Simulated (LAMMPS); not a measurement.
System: a melt made from Mg (hcp), 4032 atoms, at 1200 K and 0 GPa, brought to that temperature within a few picoseconds.

Method: classical MD, pair style eam/fs, file Mg_mm.eam.fs, run in LAMMPS.

- state found: liquid
- density: 1.378 ± 0.003 g/cm³
- volume per atom: 29.29 ± 0.06 Å³/atom
- enthalpy per atom: -1.0337 ± 0.0004 eV/atom
- first peak of g(r): 3.10 Å, height 2.7
- coordination number: 11.3 (counted to 4.26 Å)
- most common Mg-Mg-Mg angle: at the 3° bin centred on 55.5°, after smoothing over three bins (mean of all 96°)
- self-diffusion coefficient of Mg (not corrected for cell size): (1.29 ± 0.02) × 10^-4 cm²/s
- mean frequency of the vibrational (phonon) density of states: 4.2 THz
- cost: about 12 core-minutes (a rough figure)

Potential: file Mg_mm.eam.fs of the LAMMPS distribution; its header cites Sun, Mendelev, Becker, Kudin, Haxhimali, Asta, Hoyt, Karma and Srolovitz, Phys Rev B 73, 024116 (2006).

States go by the mean squared displacement: a species diffuses where it passes 1.5 Å², still rises and gives D over 1e-6 cm²/s; a crystal has left its structure where atoms lie 0.35 Å off their sites on average or a cubic box changes its shape by 3 %, or the axial ratios of another lie 8 % off the starting cell's, which the potential's own relaxation can also do.

Errors of D are the spread over four groups of atoms in one short run; a floor of about 5 %, a picked value, is safer.

The ± values are statistical; the model's systematic error is not in them.

```tsv
r (Å)	g(r)
2.180	0.001
2.220	0.004
2.260	0.004
2.300	0.006
2.340	0.014
2.380	0.019
2.420	0.041
2.460	0.064
2.500	0.103
2.540	0.154
2.580	0.232
2.620	0.358
2.660	0.494
2.700	0.703
2.740	0.942
2.780	1.18
2.820	1.48
2.860	1.70
2.900	1.97
2.940	2.26
2.980	2.40
3.020	2.57
3.060	2.66
3.100	2.66
3.140	2.66
3.180	2.54
3.220	2.43
3.260	2.30
3.300	2.17
3.340	1.98
3.380	1.84
3.420	1.72
3.460	1.61
3.500	1.47
3.540	1.39
3.580	1.28
3.620	1.23
3.660	1.13
3.700	1.06
3.740	0.971
3.780	0.956
3.820	0.892
3.860	0.833
3.900	0.779
3.940	0.716
3.980	0.728
4.020	0.694
4.060	0.686
4.100	0.676
4.140	0.660
4.180	0.653
4.220	0.648
4.260	0.650
4.300	0.663
4.340	0.656
4.380	0.660
4.420	0.685
4.460	0.683
4.500	0.677
4.540	0.719
4.580	0.698
4.620	0.718
4.660	0.736
4.700	0.737
4.740	0.763
4.780	0.763
4.820	0.804
4.860	0.811
4.900	0.827
4.940	0.826
4.980	0.845
5.020	0.864
5.060	0.887
5.100	0.891
5.140	0.913
5.180	0.939
5.220	0.940
5.260	0.965
5.300	1.00
5.340	1.00
5.380	1.05
5.420	1.05
5.460	1.06
5.500	1.09
5.540	1.09
5.580	1.13
5.620	1.15
5.660	1.17
5.700	1.18
5.740	1.22
5.780	1.21
5.820	1.22
5.860	1.23
5.900	1.24
5.940	1.25
5.980	1.24
6.020	1.24
6.060	1.23
6.100	1.24
6.140	1.21
6.180	1.20
6.220	1.20
6.260	1.18
```
